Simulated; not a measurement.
Nb2O5: pressure series

The reference is Nb2O5 (space group C2/c, No. 15; a = 12.7870 Å, b = 4.8865 Å, c = 5.5517 Å, α = γ = 90.00°, β = 104.36°).

Cell and atoms are relaxed at each pressure.

Method: PBEsol/PAW, spin-orbit coupling left out.

Notes on the quantities. band gap: an upper bound: an edge found on the path is not a true extremum; the base alone; enthalpy: H = E + PV relative to the base's energy.

```csv
change,band gap,enthalpy,shortest interatomic distance
base,2.61 eV,–,1.804 Å
pressure −2 GPa,2.55 eV,-0.15 eV/atom,1.803 Å
pressure 0.7 GPa,2.63 eV,+0.05 eV/atom,1.804 Å
pressure 1.5 GPa,2.65 eV,+0.11 eV/atom,1.804 Å
pressure 3 GPa,2.69 eV,+0.22 eV/atom,1.804 Å
pressure 7.5 GPa,2.78 eV,+0.54 eV/atom,1.802 Å
pressure 10 GPa,2.80 eV,+0.72 eV/atom,___
```

Q: Some entries are withheld; estimate them.

A: 
- pressure 10 GPa, shortest interatomic distance: 1.800 Å

Load acts through the strain it causes; cell and atoms are relaxed under it. Stability against distortions was not tested. No other phases were tried under pressure.
